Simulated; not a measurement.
Cell and atoms of molten Si20B4O46: The frame is taken from the liquid, at a set temperature of 3000 K (mean kinetic temperature of the stretch 2986 K), run with the CHGNet potential and a short-range wall. O atoms were pushed apart under 1.9 Å during the dynamics, to hinder bonds among them. The volume is set by the preparation, not predicted. It is a model cell: composition and starting density were chosen by hand, and all elements were melted together. The stretch lasted under a few ps.

```yaml
crystal:
  lattice:
    - [10.10487, 0.00000, 0.00000]
    - [0.00000, 10.10487, 0.00000]
    - [0.00000, 0.00000, 10.10487]
  atoms:
    - { symbol: Si, position: [0.16092, 0.95533, 0.91025] }
    - { symbol: Si, position: [0.59715, 0.22486, 0.49767] }
    - { symbol: Si, position: [0.35334, 0.96098, 0.64993] }
    - { symbol: Si, position: [0.60571, 0.53828, 0.42366] }
    - { symbol: Si, position: [0.24543, 0.97332, 0.18825] }
    - { symbol: Si, position: [0.35168, 0.15689, 0.42605] }
    - { symbol: Si, position: [0.07087, 0.57375, 0.39790] }
    - { symbol: Si, position: [0.44946, 0.67284, 0.61512] }
    - { symbol: Si, position: [0.74489, 0.55393, 0.93286] }
    - { symbol: Si, position: [0.52264, 0.64310, 0.15351] }
    - { symbol: Si, position: [0.11041, 0.29984, 0.58021] }
    - { symbol: Si, position: [0.74435, 0.64331, 0.66792] }
    - { symbol: Si, position: [0.84852, 0.35740, 0.10369] }
    - { symbol: Si, position: [0.92767, 0.84039, 0.52428] }
    - { symbol: Si, position: [0.87954, 0.10287, 0.56166] }
    - { symbol: Si, position: [0.24603, 0.69520, 0.21726] }
    - { symbol: Si, position: [0.63257, 0.28813, 0.90558] }
    - { symbol: Si, position: [0.40861, 0.36264, 0.71668] }
    - { symbol: Si, position: [0.97673, 0.17235, 0.79392] }
    - { symbol: Si, position: [0.97552, 0.08974, 0.09670] }
    - { symbol: B, position: [0.71269, 0.07463, 0.14557] }
    - { symbol: B, position: [0.01843, 0.76364, 0.06571] }
    - { symbol: B, position: [0.56061, 0.01285, 0.85016] }
    - { symbol: B, position: [0.52231, 0.92704, 0.09507] }
    - { symbol: O, position: [0.90851, 0.79209, 0.13063] }
    - { symbol: O, position: [0.74176, 0.18249, 0.55860] }
    - { symbol: O, position: [0.86908, 0.49774, 0.03856] }
    - { symbol: O, position: [0.52564, 0.80594, 0.16204] }
    - { symbol: O, position: [0.58335, 0.67102, 0.70277] }
    - { symbol: O, position: [0.25956, 0.24983, 0.69931] }
    - { symbol: O, position: [0.23402, 0.27842, 0.48483] }
    - { symbol: O, position: [0.06756, 0.09457, 0.92174] }
    - { symbol: O, position: [0.35998, 0.60293, 0.14463] }
    - { symbol: O, position: [0.31900, 0.07677, 0.27615] }
    - { symbol: O, position: [0.86303, 0.99273, 0.45569] }
    - { symbol: O, position: [0.97318, 0.23839, 0.14854] }
    - { symbol: O, position: [0.60488, 0.57271, 0.26354] }
    - { symbol: O, position: [0.09084, 0.45696, 0.51762] }
    - { symbol: O, position: [0.46908, 0.32152, 0.87243] }
    - { symbol: O, position: [0.37914, 0.50767, 0.65307] }
    - { symbol: O, position: [0.29802, 0.00152, 0.01740] }
    - { symbol: O, position: [0.95795, 0.48539, 0.28997] }
    - { symbol: O, position: [0.50257, 0.15023, 0.41097] }
    - { symbol: O, position: [0.70120, 0.41449, 0.84019] }
    - { symbol: O, position: [0.48744, 0.65092, 0.44233] }
    - { symbol: O, position: [0.79912, 0.78975, 0.63727] }
    - { symbol: O, position: [0.83964, 0.61916, 0.79213] }
    - { symbol: O, position: [0.88634, 0.23223, 0.90111] }
    - { symbol: O, position: [0.13325, 0.67444, 0.09028] }
    - { symbol: O, position: [0.09584, 0.02842, 0.18777] }
    - { symbol: O, position: [0.31262, 0.06291, 0.54580] }
    - { symbol: O, position: [0.30354, 0.83371, 0.20202] }
    - { symbol: O, position: [0.97182, 0.04301, 0.68200] }
    - { symbol: O, position: [0.73391, 0.54108, 0.54485] }
    - { symbol: O, position: [0.61540, 0.60469, 0.00564] }
    - { symbol: O, position: [0.22554, 0.96990, 0.75478] }
    - { symbol: O, position: [0.22087, 0.64741, 0.36424] }
    - { symbol: O, position: [0.36310, 0.80711, 0.61700] }
    - { symbol: O, position: [0.58369, 0.38050, 0.41107] }
    - { symbol: O, position: [0.83294, 0.01817, 0.12751] }
    - { symbol: O, position: [0.56332, 0.94343, 0.96669] }
    - { symbol: O, position: [0.71352, 0.24612, 0.05276] }
    - { symbol: O, position: [0.61186, 0.12820, 0.88023] }
    - { symbol: O, position: [0.03449, 0.84725, 0.92497] }
    - { symbol: O, position: [0.60138, 0.02973, 0.17779] }
    - { symbol: O, position: [0.54216, 0.29870, 0.63567] }
    - { symbol: O, position: [0.03824, 0.29578, 0.72093] }
    - { symbol: O, position: [0.49717, 0.99377, 0.73733] }
    - { symbol: O, position: [0.98002, 0.71763, 0.46442] }
    - { symbol: O, position: [0.99218, 0.20770, 0.50907] }
```

Method: PBE, scalar-relativistic without spin-orbit coupling (plane waves to 420 eV, PAW). Sampling: the zone centre alone; Fermi-Dirac width 0.1 eV; no spin polarisation.

**Question.** What static pressure (without the ions' kinetic part) does the frame have on this sampling and cutoff?

**Answer.** -1.76 GPa

**Question.** Predict the force on each atom.

**Answer.** 
| atom | Fx | Fy | Fz |
|---|---|---|---|
| Si1 | 1.63 | 0.28 | -1.77 |
| Si2 | 3.93 | 8.75 | 5.26 |
| Si3 | 0.44 | -0.46 | 6.54 |
| Si4 | 1.07 | -1.01 | 0.16 |
| Si5 | -0.27 | 4.51 | -4.27 |
| Si6 | -8.43 | 0.74 | -1.37 |
| Si7 | -3.34 | -4.33 | 0.13 |
| Si8 | -0.12 | -3.64 | -1.90 |
| Si9 | 2.73 | -1.71 | -2.90 |
| Si10 | -0.92 | 0.80 | -3.12 |
| Si11 | 0.20 | 1.48 | -0.96 |
| Si12 | -1.22 | 0.77 | -0.66 |
| Si13 | 3.05 | -4.12 | 0.49 |
| Si14 | -5.94 | 4.34 | 3.44 |
| Si15 | 2.92 | 3.98 | -1.15 |
| Si16 | -1.83 | -5.27 | -4.80 |
| Si17 | -2.72 | -2.61 | -1.12 |
| Si18 | -1.14 | -4.04 | 0.78 |
| Si19 | 1.86 | -0.67 | 1.52 |
| Si20 | 1.48 | 0.07 | -1.61 |
| B21 | 2.26 | -0.25 | -2.12 |
| B22 | -0.47 | 0.04 | -0.23 |
| B23 | -1.21 | 0.70 | 1.56 |
| B24 | 4.52 | -1.40 | -0.75 |
| O25 | 2.23 | -1.36 | -0.95 |
| O26 | -1.76 | -0.27 | -0.64 |
| O27 | -1.84 | 1.00 | -1.46 |
| O28 | 0.43 | 1.20 | -0.86 |
| O29 | 0.13 | 0.45 | 0.39 |
| O30 | 3.29 | 3.54 | 1.30 |
| O31 | 5.82 | -2.64 | -6.30 |
| O32 | 0.00 | -0.61 | 1.76 |
| O33 | 3.04 | -0.18 | 0.47 |
| O34 | 1.19 | 2.32 | 3.30 |
| O35 | 0.83 | -6.02 | -1.23 |
| O36 | -2.36 | 3.66 | -0.04 |
| O37 | 2.19 | -0.71 | 0.20 |
| O38 | -0.43 | 2.41 | -0.30 |
| O39 | -0.07 | 1.41 | -0.25 |
| O40 | 0.69 | 3.19 | 0.06 |
| O41 | -2.97 | -1.71 | 1.06 |
| O42 | 2.27 | 2.05 | 1.82 |
| O43 | 1.08 | -2.65 | -2.57 |
| O44 | 0.87 | 1.93 | 1.41 |
| O45 | -0.13 | -0.03 | 4.61 |
| O46 | 2.52 | 3.00 | -3.43 |
| O47 | -2.05 | -1.71 | 4.35 |
| O48 | -2.52 | 0.17 | 0.97 |
| O49 | -1.12 | 2.20 | 1.52 |
| O50 | -1.69 | -1.01 | -0.53 |
| O51 | 0.22 | -1.10 | -1.76 |
| O52 | 0.15 | 1.73 | 1.95 |
| O53 | -2.11 | 0.39 | 2.21 |
| O54 | -1.36 | 0.36 | -2.27 |
| O55 | -1.21 | 0.72 | 1.61 |
| O56 | -0.04 | -0.92 | 1.67 |
| O57 | -2.71 | -0.98 | 1.34 |
| O58 | 0.19 | -1.97 | -0.67 |
| O59 | 0.73 | -2.12 | 0.17 |
| O60 | -0.97 | 1.66 | 0.04 |
| O61 | -1.89 | -3.31 | 0.94 |
| O62 | 0.01 | 2.53 | 3.21 |
| O63 | 2.74 | 3.44 | -1.02 |
| O64 | 2.64 | -0.29 | 2.08 |
| O65 | -2.98 | -0.27 | 0.48 |
| O66 | -1.48 | -1.13 | -0.32 |
| O67 | -1.04 | 1.08 | 1.64 |
| O68 | -2.02 | -1.20 | -2.86 |
| O69 | 3.38 | -5.00 | -3.08 |
| O70 | -0.37 | -0.21 | -1.17 |
(forces in eV/Å)
